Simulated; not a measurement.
# How well does each level of theory give the formation enthalpy of antifluorite Li₂Te?

Reference value: -1.229 eV/atom (measured, 298 K, copied from a table, unchecked, not corrected to a static lattice; as tabulated in Wang et al. (2021), doi:10.1038/s41598-021-94550-5).

```
level (code)                   value (eV/atom)  difference (eV/atom)
-----------------------------  ---------------  --------------------
LDA                            -1.070                +0.159
PBE                            -1.046                +0.183
PBEsol                         -1.028                +0.201
revPBE                         -1.042                +0.187
RPBE                           -1.033                +0.196
PBE-D3(BJ)                     -1.055                +0.174
r²SCAN+rVV10                   -1.177                +0.052
B3LYP (VWN-RPA form)           -1.284                -0.055
HSE06                          -1.175                +0.054
HSE06-D3(BJ)                   -1.200                +0.029
PBE0                           -1.191                +0.038
r²SCANh                        -1.234                -0.005
```

Once the reference is moved by up to 0.100 eV/atom (a margin picked here for doubts on the reference and the settings, and for temperature and zero-point motion) and values within 0.010 eV/atom count as equal, the nearest can be r²SCANh (-0.005 eV/atom), HSE06-D3(BJ) (+0.029 eV/atom), PBE0 (+0.038 eV/atom), r²SCAN+rVV10 (+0.052 eV/atom), HSE06 (+0.054 eV/atom) or B3LYP (VWN-RPA form) (-0.055 eV/atom).

The measured value isn't corrected to a static lattice, so vibrations enter the comparison.  Density-functional levels without +SOC have no spin–orbit coupling, which shifts binding energies of heavy elements. revPBE, RPBE: an element that serves as reference has a cell well above its measured volume. Each level is taken at its own relaxed cell. Cutoffs and k meshes differ between the levels. The program's density-functional and Hartree–Fock values are scalar-relativistic unless marked +SOC, with PAW data made under PBE.

Differences are worked out from the printed values.

The program is a quantum-chemistry and plane-wave code.
